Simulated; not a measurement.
The reference is KNbO$_{3}$ in the cubic perovskite structure (space group Pm-3m, No. 221).

```
KNbO3
1.0
    4.02640     0.00000     0.00000
    0.00000     4.02640     0.00000
    0.00000     0.00000     4.02640
K Nb O
1 1 3
Cartesian
  0.00000   0.00000   0.00000
  2.01320   2.01320   2.01320
  0.00000   2.01320   2.01320
  2.01320   2.01320   0.00000
  2.01320   0.00000   2.01320
```

Method: PBE (PAW; 420 eV plane waves; no SOC).

For the base:

Smallest direct gap: 2.18 eV
Gap character: indirect, R → Γ
Band gap: 1.53 eV
Lattice parameter a: 4.026 Å

Now apply this change: a hydrostatic pressure of 0.9 GPa.

Q: Estimate the effect on the smallest direct gap.

A: The smallest direct gap is nearly the same (2.18 eV against 2.19 eV).

Q: What does the calculation give for the gap character after the change?

A: The gap character remains indirect, R → Γ.

Q: Estimate the effect on the band gap.

A: The band gap rises by 0.01 eV, from 1.53 eV to 1.54 eV.

Q: Estimate the effect on the lattice parameter a.

A: The lattice parameter a drops by 0.0068 Å (4.026 Å → 4.020 Å).

Load acts through the strain it causes; cell and atoms are relaxed under it. No phonon test of stability was made. Many cubic perovskites are stable only at high temperature; tilts and polar distortions were not tested. This is not the structure that KNbO3 has at room temperature and ambient pressure.
